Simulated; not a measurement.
## SrCl2: response to strain

Take SrCl2 in the fluorite structure (space group Fm-3m, No. 225; a = 7.041 Å) as the base. Axes: x, y, z lie along the cube axes.

Strains are applied to the cell and any free atomic positions relax.

All numbers come from PBE, without spin-orbit coupling.

Notes on the quantities. energy relative to the base: free energy F.

```json
[
 {"uniaxial strain ε_zz (%)": "-3", "energy relative to the base (meV/atom)": "5.8"},
 {"uniaxial strain ε_zz (%)": "-2.5", "energy relative to the base (meV/atom)": "?"},
 {"uniaxial strain ε_zz (%)": "-2", "energy relative to the base (meV/atom)": "2.5"},
 {"uniaxial strain ε_zz (%)": "-1.5", "energy relative to the base (meV/atom)": "1.4"},
 {"uniaxial strain ε_zz (%)": "-1", "energy relative to the base (meV/atom)": "0.6"},
 {"uniaxial strain ε_zz (%)": "-0.5", "energy relative to the base (meV/atom)": "0.2"},
 {"uniaxial strain ε_zz (%)": "0", "energy relative to the base (meV/atom)": "0.0"}
]
```

Question: Fit ΔE = Aε² + Bε³ (ε in %) to the rows shown and predict the withheld row.

Answer: Least squares on the printed values gives A = 0.593 and B = -0.017 meV/atom (largest residual 0.0 meV/atom); this predicts 4.0 meV/atom, and the run gives 4.0 meV/atom, in agreement.

Stability against distortions was not tested.
